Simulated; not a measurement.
Step 1 of the relaxation of S on the O site in polar orthorhombic HfO2, charge +1: positions (Å) and forces (eV/Å). Computed with PBE, PAW (plane waves to 420 eV). 2×2×2 shifted k-points, spin-polarised from a moment of 1 μB. The relaxation began from the geometry relaxed at the charge before, with small random moves.

```
96
Lattice="10.5877 0.0000 0.0000 0.0000 10.1382 0.0000 0.0000 0.0000 10.2024" Properties=species:S:1:pos:R:3:forces:R:3 pbc="T T T"
Hf     0.1193     1.1038     1.5093   -0.1590   -0.5065    0.9088
Hf     2.5371     1.3359     3.9427    0.5388   -0.4262    0.4112
Hf     2.9969     3.7640     1.4387    0.9628    1.0182    1.2339
Hf     5.1745     3.7514     3.9323    0.1266    0.1597    0.2294
O      0.7587     0.3005     3.2678   -0.1346    0.0457   -0.2515
S      1.1454     2.8837     0.2011   -1.1211    0.9694   -0.3614
O      1.5501     2.6775     2.7804   -0.3569    0.6570   -1.0172
O      1.9235     0.2556     0.6168   -0.4043    1.0516   -0.4700
O      3.4123     4.7571     3.2490   -0.0353   -0.0640   -0.2379
O      3.8618     2.3189     0.1024   -0.1086   -0.0667   -0.3148
O      4.1916     2.4129     2.6689   -0.1644   -0.3860   -0.5145
O      4.6331     4.7572     0.5680   -0.4446   -0.3815    0.1096
Hf     0.1868     1.3167     6.4145   -0.4310   -0.3438   -0.1984
Hf     2.4771     1.3502     8.9556    1.1841   -1.8448   -0.7483
Hf     2.7906     3.7172     6.4460    0.5149    0.1657   -0.3447
Hf     5.1099     3.7129     8.9706    0.2064    0.1767   -0.5797
O      0.6982     0.2971     8.2137    0.4988    0.7407    0.0987
O      1.2144     2.7149     5.1944    0.0214   -0.0629    0.3111
O      1.4177     2.6961     7.7132   -0.4462   -0.0520    0.1333
O      1.9629     0.3333     5.7333   -0.1926    0.1135    0.1324
O      3.3202     4.7102     8.2402   -0.0482    0.0594    0.4440
O      3.8828     2.3478     5.1912   -0.1312    0.0247   -0.0982
O      4.0621     2.3292     7.6895   -0.3288   -0.1119    0.7180
O      4.5956     4.7007     5.7600   -0.0580    0.0216   -0.0167
Hf     0.1745     6.4066     1.2964    0.3164    0.7796    0.7106
Hf     2.4645     6.4506     3.8782    0.0679   -0.1352   -0.0196
Hf     2.8406     8.7700     1.3220    0.2326   -0.4695    0.3297
Hf     5.1333     8.7874     3.8697    0.1287   -0.0583    0.2230
O      0.7228     5.4095     3.1329   -0.0727   -0.1498   -0.0884
O      1.1932     7.7848     0.0312   -0.0047   -0.1593    0.1129
O      1.4193     7.8241     2.6150    0.0305    0.0196   -0.1767
O      2.0400     5.5062     0.7213   -0.3084   -0.2455   -0.1975
O      3.3959     9.8094     3.1277   -0.0246    0.0465   -0.1556
O      3.8763     7.4161     0.0334   -0.0645   -0.0418    0.0542
O      4.0866     7.4086     2.6077   -0.0782    0.0332   -0.1193
O      4.5900     9.7843     0.5793   -0.0359    0.1530    0.0782
Hf     0.1690     6.4010     6.4138   -0.0270    0.2516   -0.2092
Hf     2.4694     6.4040     9.0082    0.1657    0.1428   -0.3201
Hf     2.8148     8.7586     6.4371    0.1929   -0.1642   -0.1523
Hf     5.1152     8.7816     8.9681    0.1471   -0.0090   -0.1113
O      0.6845     5.4032     8.2039    0.2852    0.1788    0.2691
O      1.2191     7.7766     5.1537    0.0470    0.0559    0.0698
O      1.4264     7.7794     7.7006   -0.0097   -0.1600    0.0720
O      1.9326     5.4012     5.6914   -0.0833    0.1021   -0.0675
O      3.3591     9.7449     8.2518   -0.4515    0.7451    0.1957
O      3.8732     7.4042     5.1491   -0.0847   -0.0011    0.0635
O      4.0664     7.3952     7.7037   -0.0516    0.0297    0.0099
O      4.5830     9.7869     5.6844   -0.1356   -0.0609    0.0103
Hf     5.4738     1.3491     1.3162    0.2299   -0.1986    0.3429
Hf     7.7811     1.3418     3.8338   -0.2018   -0.0946    0.1580
Hf     8.1091     3.7416     1.2913   -0.4101   -0.1241    0.3773
Hf    10.4643     3.6893     3.8638   -0.2214    0.3236    0.0001
O      6.0438     0.3206     3.1291   -0.0373    0.0614   -0.1225
O      6.4626     2.7363     0.0470   -0.0622   -0.0803   -0.0212
O      6.7771     2.7219     2.5939    0.1194   -0.0420   -0.1334
O      7.2213     0.3533     0.5670    0.0560    0.0427    0.0104
O      8.6924     4.7262     3.1224    0.0605   -0.0728   -0.0551
O      9.0451     2.4697    -0.0475    0.0039   -0.1613   -0.2702
O      9.4255     2.3773     2.5070    0.0773    0.1006    0.2692
O      9.7625     4.8880     0.4692    0.2482   -0.9066   -0.4949
Hf     5.4628     1.3323     6.4231    0.0245    0.0002   -0.1947
Hf     7.7374     1.3590     8.9466   -0.0815   -0.1144   -0.0263
Hf     8.0757     3.6846     6.3272   -0.4449   -0.0888   -0.3636
Hf    10.1859     3.8129     8.7490   -0.0458   -0.2907    0.3678
O      5.9816     0.3431     8.2216    0.0336   -0.0437    0.1453
O      6.5203     2.6882     5.1359    0.1443    0.0272    0.0359
O      6.6932     2.7404     7.6792   -0.0357    0.0650    0.0702
O      7.2239     0.3343     5.6717    0.1287   -0.0007   -0.0903
O      8.5368     4.7747     8.1130    0.0023    0.0998    0.0822
O      9.1674     2.3265     5.0698    0.1554    0.0471    0.0483
O      9.2667     2.3211     7.6147    0.5919   -0.0811   -0.2590
O      9.8765     4.6914     5.7044    0.0177   -0.1046    0.0576
Hf     5.4754     6.4451     1.3113    0.0467    0.2858    0.2197
Hf     7.7734     6.4044     3.8362   -0.0511    0.0295    0.1930
Hf     8.0999     8.7902     1.2904   -0.4143   -0.2405    0.1689
Hf    10.4007     8.7193     3.8848    0.0374   -0.1037    0.1509
O      6.0269     5.4052     3.1057    0.0335    0.0857   -0.0921
O      6.5041     7.8109     0.0392    0.0431    0.0004    0.0261
O      6.7335     7.8016     2.5958    0.0220    0.0100   -0.1200
O      7.1976     5.4334     0.5693    0.2788   -0.1275   -0.0193
O      8.7396     9.8485     3.0501    0.0668    0.0383   -0.0400
O      9.1263     7.4530     0.0121    0.0183   -0.1229    0.0933
O      9.3627     7.4112     2.5782    0.0409   -0.0951   -0.1998
O      9.8354     9.7598     0.5610    0.2065    0.1492   -0.2528
Hf     5.4600     6.4163     6.4253    0.0543    0.0302   -0.0695
Hf     7.7399     6.4504     8.9723   -0.1648    0.2706   -0.1222
Hf     8.1067     8.7838     6.4151   -0.0382    0.0228   -0.1200
Hf    10.4070     8.7784     8.9431   -0.2116   -0.5196   -0.2220
O      5.9641     5.4302     8.2629    0.0253   -0.0175   -0.0004
O      6.5221     7.7873     5.1494   -0.0244   -0.0225   -0.0949
O      6.7194     7.7961     7.6899   -0.0937   -0.0635    0.1257
O      7.1969     5.3790     5.6184   -0.0290   -0.0001    0.0690
O      8.6426     9.7935     8.2220   -0.0284    0.1582    0.1640
O      9.1621     7.3908     5.1336   -0.0412   -0.0309   -0.0598
O      9.3616     7.4160     7.6757    0.0990   -0.1172    0.0547
O      9.8676     9.7686     5.6772    0.1002    0.1762    0.0550
```

The cell's energy here lies 0.65 eV above the relaxed end, reached after 10 steps.
